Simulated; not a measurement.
Given:

End structure of the (010) surface of C49 TiSi2 in its 1x1 cell (cut with top plane 2 Si, bottom plane 2 Si), outermost plane spacing 1.99 Å in the ideal cut (one of several cuts of this face), with 2 Si a cell over the bulk's ratio:

```
CELL_PARAMETERS angstrom
      3.54837     0.00000     0.00000
      0.00000     3.57896     0.00000
      0.00000     0.00000    30.00000
ATOMIC_POSITIONS crystal
  Si 0.00000 0.75000 0.27020
  Si 0.50000 0.25000 0.27269
  Ti 0.50000 0.75000 0.34224
  Si 0.00000 0.25000 0.35667
  Si 0.00000 0.75000 0.41241
  Ti 0.50000 0.25000 0.43370
  Si 0.50000 0.75000 0.49979
  Si 0.00000 0.25000 0.50021
  Ti 0.00000 0.75000 0.56630
  Si 0.50000 0.25000 0.58759
  Si 0.50000 0.75000 0.64333
  Ti 0.00000 0.25000 0.65776
  Si 0.00000 0.75000 0.72731
  Si 0.50000 0.25000 0.72980
```

Model: 14-atom slab, Si10Ti4, 13.6 Å thick at the start, 11x11x1 mesh, Fermi-Dirac 0.1 eV, dipole correction, all atoms relaxed; symmetry of the start imposed; no spin, no spin-orbit, no U.

Problem. Predict the work function of the top face from PBE run with an electronic-structure code.

Solution. 5.11 eV
